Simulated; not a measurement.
ZnO, carrier doping

Consider ZnO in the wurtzite structure (space group P6_3mc, No. 186; a = 3.280 Å, c = 5.293 Å).

Carriers are added at fixed cell with a uniform background, and the atoms may relax. All runs are without spin polarisation, so a magnetic state, which dense holes in O 2p bands can favour, was not tried. The Fermi–Dirac width is that of 300 K.

Levels (PAW): PBE (420 eV, no spin-orbit coupling); r2SCAN (500 eV, no spin-orbit coupling).

The base cell above is that of PBE; each level relaxes its own structures.

```tsv
case	shift of the gap caused by the change, PBE	shift of the gap caused by the change, r2SCAN
electrons 1.0×10^21 cm⁻³	-0.03 eV	-0.02 eV
electrons 5.0×10^21 cm⁻³	-0.13 eV	-0.10 eV
electrons 7.0×10^21 cm⁻³	-0.18 eV	?
electrons 1.0×10^22 cm⁻³	-0.25 eV	-0.21 eV
holes 1.0×10^21 cm⁻³	+0.04 eV	?
holes 5.0×10^21 cm⁻³	+0.21 eV	?
holes 7.0×10^21 cm⁻³	+0.29 eV	+0.27 eV
holes 1.0×10^22 cm⁻³	+0.41 eV	?
```

Q: Some entries are withheld; estimate them.

A: 
- electrons 7.0×10^21 cm⁻³, shift of the gap caused by the change, r2SCAN: -0.15 eV
- holes 1.0×10^21 cm⁻³, shift of the gap caused by the change, r2SCAN: +0.04 eV
- holes 5.0×10^21 cm⁻³, shift of the gap caused by the change, r2SCAN: +0.20 eV
- holes 1.0×10^22 cm⁻³, shift of the gap caused by the change, r2SCAN: +0.39 eV

The two levels differ by at most about 0.04 eV. They put the cases in the same order.

Charged cell with a jellium background: band edges are those of the host's band count, energies are not comparable with the neutral cell, and many-body gap narrowing is missing. Whether these cells are dynamically stable was not tested.
